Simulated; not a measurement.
```
Nb
1.0
    2.86822     0.00000     0.00000
   -1.43411     2.48395     0.00000
    0.00000     0.00000    28.86873
Nb
11
Direct
  0.00000   0.00000   0.00002
  0.33333   0.66667   0.09095
  0.00000   0.00000   0.18185
  0.33333   0.66667   0.27277
  0.00000   0.00000   0.36365
  0.33333   0.66667   0.45453
  0.00000   0.00000   0.54541
  0.33333   0.66667   0.63633
  0.00000   0.00000   0.72723
  0.33333   0.66667   0.81816
  0.66667   0.33333   0.90909
```

All values below come from PBE (plane waves to 420 eV, PAW). Scalar-relativistic, without spin–orbit coupling; the runs are not spin-polarised. Its k-point mesh 27×27×4, Fermi–Dirac width 0.1 eV.

Task: This stack holds a planar fault. Which, and at what energy?

Result: 1 × E fault in 2H of Nb (in a parent form that need not be the stable one), layers chhhhhhhhcc; about -25 mJ/m² each.
